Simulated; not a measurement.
## (ZnS)5/(CdS)1 wurtzite (11-20) superlattice on CdS (ZnS held in this type, which need not be the stable form)

A (11-20) superlattice of 5 layers of ZnS and 1 of CdS (both in the wurtzite type), in-plane lattice that of CdS; the cell holds Zn10S12Cd2 (ZnS held in this type, which need not be the stable form).

Level of theory: PBE (plane waves to 420 eV, PAW). No spin–orbit coupling; PBE gaps are too small against experiment. Its k-point mesh 4×4×2, Fermi–Dirac width 0.01 eV.

* **period**: 11.22 Å
* **in-plane lattice vector**: 7.268 Å
* **strain of bulk ZnS held on this lattice, in plane and along the normal**: +9.13 and +8.30 %, then -4.53 %
* **PBE gap of the superlattice over the mesh and listed points off it**: 1.00 eV

```
CELL_PARAMETERS angstrom
      7.26807     0.00000     0.00000
      0.00000     6.82890     0.00000
      0.00000     0.00000    11.21534
ATOMIC_POSITIONS crystal
  Zn 0.99632 0.00433 0.99884
  S  0.98215 0.36703 0.00227
  Zn 0.67035 0.50433 0.99884
  S  0.68451 0.86703 0.00227
  Zn 0.50203 0.99896 0.16160
  S  0.48734 0.36964 0.15906
  Zn 0.16464 0.49896 0.16160
  S  0.17933 0.86964 0.15906
  Zn 0.00343 0.99766 0.32437
  S  0.98819 0.36917 0.32437
  Zn 0.66324 0.49766 0.32437
  S  0.67848 0.86917 0.32437
  Zn 0.50203 0.99896 0.48714
  S  0.48734 0.36964 0.48967
  Zn 0.16464 0.49896 0.48714
  S  0.17933 0.86964 0.48967
  Zn 0.99632 0.00433 0.64989
  S  0.98215 0.36703 0.64646
  Zn 0.67035 0.50433 0.64989
  S  0.68451 0.86703 0.64646
  Cd 0.50262 0.01177 0.82437
  S  0.51119 0.39750 0.82437
  Cd 0.16405 0.51177 0.82437
  S  0.15548 0.89750 0.82437
```
